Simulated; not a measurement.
CdS under load (space group P6_3mc), r2SCAN with spin-orbit coupling, rigid bands run with an electronic-structure code. Condition of this run: biaxial stress in the c plane of -1.6 GPa (compression positive) (the target of the relaxation). Band gap 1.65 eV, N_c = 1.70e18 cm⁻³ and N_v = 3.34e19 cm⁻³ at 300 K, conductivity masses along y (a = (4.20, 0.00, 0.00) Å; b = (-2.10, 3.63, 0.00) Å; c = (0.00, 0.00, 6.60) Å) of 0.171 mₑ (electrons) and 1.52 mₑ (holes). Take k_BT = 0.02585 eV.

Find the intrinsic carrier density and the intrinsic Fermi level.

n_i = √(N_c N_v) exp(−E_g/2k_BT) = 7.54e18 × exp(−31.91) = 1.0e5 cm⁻³. The level lies (k_BT/2) ln(N_v/N_c) = 38 meV from mid-gap (positive towards the conduction band). Each 0.1 eV added to the gap lowers n_i by a factor of 6.9.

What thermal injection velocity √(2k_BT/πm) limits a ballistic channel along the direction named?

1.30e7 cm/s for electrons and 4.36e6 cm/s for holes, a ratio of √(m_h/m_e) = 2.98, for dilute carriers.

Rigid bands with the computed gap; masses take one relaxation time for all states. Geometry: cell and atoms relaxed with PBEsol.
